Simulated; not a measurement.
Bi on the Ca site in rock-salt CaO: one set of geometries, relaxed with PBE, evaluated (PAW, plane waves to 420 eV, 500 eV under r2SCAN) with PBE, r2SCAN.

Set-up: 64-site cell; 2×2×2 shifted k-points; start: the Ca site; charged states image-corrected; no spin–orbit coupling; not converged in cell size; flagged in the runs: a strain field that reaches the edge of the cell.

```
quantity                                                        PBE  r2SCAN
-------------------------------------------------------------  ----  ------
host gap (eV)                                                  3.66    4.20
ε(+1/0) above the VBM (eV), not thermodynamic                  3.66    3.99
ε(0/−1) above the VBM (eV), not thermodynamic                  3.54    3.90
neutral formation energy against rhombohedral Bi, fcc Ca (eV)  6.21    6.69
largest moment on one atom at charge 0 (μB)                    0.13    0.14
```

PBE narrows the gap by 0.54 eV against r2SCAN, and puts the levels 0.35 eV lower above the valence-band maximum on average. With both, the +1/0 level lies above the 0/−1 level, so in these runs the neutral state is never the stable one. The two levels lie so close together that a larger cell or spin–orbit coupling, which is strong in Bi's 6p shell, could reverse their order. With PBE the +1/0 level lies at the conduction-band edge, so the neutral defect's odd electron may sit partly in the conduction band.

The program is a first-principles code.
